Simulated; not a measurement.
## A computed series for Al2Cu: response to strain

The reference is Al2Cu (space group I4/mcm, No. 140; a = 6.059 Å, c = 4.874 Å). Axes: x, y, z lie along a, b, c of the conventional cell.

Strains are applied to the cell and any free atomic positions relax.

Levels (PAW, earlier PAW set): PBE (420 eV, spin-orbit coupling left out); r2SCAN (500 eV, without spin-orbit coupling).

The base cell above is that of PBE; each level relaxes its own structures.

Notes on the quantities. energy relative to the base: free energy F.

```json
[
 {"case": "isotropic strain +4.31 %", "energy relative to the base, PBE": "+67 meV/atom", "energy relative to the base, r2SCAN": "+73 meV/atom"},
 {"case": "uniaxial strain ε_xx = −0.36 %", "energy relative to the base, PBE": "+0.1 meV/atom", "energy relative to the base, r2SCAN": "+0.1 meV/atom"},
 {"case": "tensor shear ε_yz = −3.79 %", "energy relative to the base, PBE": "+8.2 meV/atom", "energy relative to the base, r2SCAN": "+8.2 meV/atom"}
]
```

The two levels differ by at most about 6.7 meV/atom. They put the cases in the same order.

Without a gap, meshes like the base's 12×12×12 leave anisotropic stresses uncertain by several tenths of a GPa, and small strain energies with them. Whether these cells are dynamically stable was not tested. All final runs are without spin polarisation.
